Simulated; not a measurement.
Results of revPBE (PAW) for NiAs-type CoSb.

Settings: plane-wave cutoff 520 eV, 18×18×12 k mesh (along the axes of the cell as run), Fermi–Dirac smearing 0.05 eV, no spin polarisation, scalar-relativistic PAW data made under PBE.

The volume scan:

| V (Å³/atom) | E − E_lowest (meV/atom) |
|---|---|
| 16.527 | 11.72 |
| 16.871 | 2.82 |
| 17.216 | 0.00 |
| 17.560 | 2.58 |
| 17.904 | 9.97 |

### Question
Fit the third-order Birch–Murnaghan equation and give B0 and B′.

### Answer
V0 = 17.216 Å³/atom, B0 = 126 GPa, B′ = 4.9 (fit to the energies at full precision).

Shape and atoms are relaxed at each volume.

Note: the bulk modulus comes from volumes at which shape and atoms were relaxed.

Spin–orbit coupling is not included.
